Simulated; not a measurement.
Start of a relaxation of (AlN)2/(TiN)12 rock salt (001) superlattice on TiN (AlN held in this type, which need not be the stable form):

```
CELL_PARAMETERS angstrom
      3.00284     0.00000     0.00000
      0.00000     3.00284     0.00000
      0.00000     0.00000    29.42743
ATOMIC_POSITIONS crystal
  Al 0.00000 0.00000 0.00000
  N  0.50000 0.50000 0.00000
  Al 0.50000 0.50000 0.06697
  N  0.00000 0.00000 0.06697
  Ti 0.00000 0.00000 0.13655
  N  0.50000 0.50000 0.13655
  Ti 0.50000 0.50000 0.20872
  N  0.00000 0.00000 0.20872
  Ti 0.00000 0.00000 0.28089
  N  0.50000 0.50000 0.28089
  Ti 0.50000 0.50000 0.35306
  N  0.00000 0.00000 0.35306
  Ti 0.00000 0.00000 0.42523
  N  0.50000 0.50000 0.42523
  Ti 0.50000 0.50000 0.49740
  N  0.00000 0.00000 0.49740
  Ti 0.00000 0.00000 0.56957
  N  0.50000 0.50000 0.56957
  Ti 0.50000 0.50000 0.64174
  N  0.00000 0.00000 0.64174
  Ti 0.00000 0.00000 0.71391
  N  0.50000 0.50000 0.71391
  Ti 0.50000 0.50000 0.78609
  N  0.00000 0.00000 0.78609
  Ti 0.00000 0.00000 0.85826
  N  0.50000 0.50000 0.85826
  Ti 0.50000 0.50000 0.93043
  N  0.00000 0.00000 0.93043
```

Level of theory: PBE (plane waves to 420 eV, PAW). No spin–orbit coupling; the runs are not spin-polarised. Its k-point mesh 12×12×2, Fermi–Dirac width 0.05 eV.

Held fixed: cell quantities a, b, angles; free forces relaxed under 0.02 eV/Å.

Question: What does it relax into, and how much energy is released?

Answer: The energy falls by 0.256 eV, and the end has space group P4/nmm, which the start had and the run cannot lower.

```
CELL_PARAMETERS angstrom
      3.00284     0.00000     0.00000
      0.00000     3.00284     0.00000
      0.00000     0.00000    29.49928
ATOMIC_POSITIONS crystal
  Al 0.00000 0.00000 0.99966
  N  0.50000 0.50000 0.00021
  Al 0.50000 0.50000 0.06731
  N  0.00000 0.00000 0.06676
  Ti 0.00000 0.00000 0.14016
  N  0.50000 0.50000 0.13578
  Ti 0.50000 0.50000 0.20991
  N  0.00000 0.00000 0.21014
  Ti 0.00000 0.00000 0.28095
  N  0.50000 0.50000 0.28210
  Ti 0.50000 0.50000 0.35432
  N  0.00000 0.00000 0.35337
  Ti 0.00000 0.00000 0.42552
  N  0.50000 0.50000 0.42568
  Ti 0.50000 0.50000 0.49700
  N  0.00000 0.00000 0.49778
  Ti 0.00000 0.00000 0.56998
  N  0.50000 0.50000 0.56919
  Ti 0.50000 0.50000 0.64146
  N  0.00000 0.00000 0.64130
  Ti 0.00000 0.00000 0.71265
  N  0.50000 0.50000 0.71361
  Ti 0.50000 0.50000 0.78603
  N  0.00000 0.00000 0.78488
  Ti 0.00000 0.00000 0.85706
  N  0.50000 0.50000 0.85683
  Ti 0.50000 0.50000 0.92682
  N  0.00000 0.00000 0.93119
```
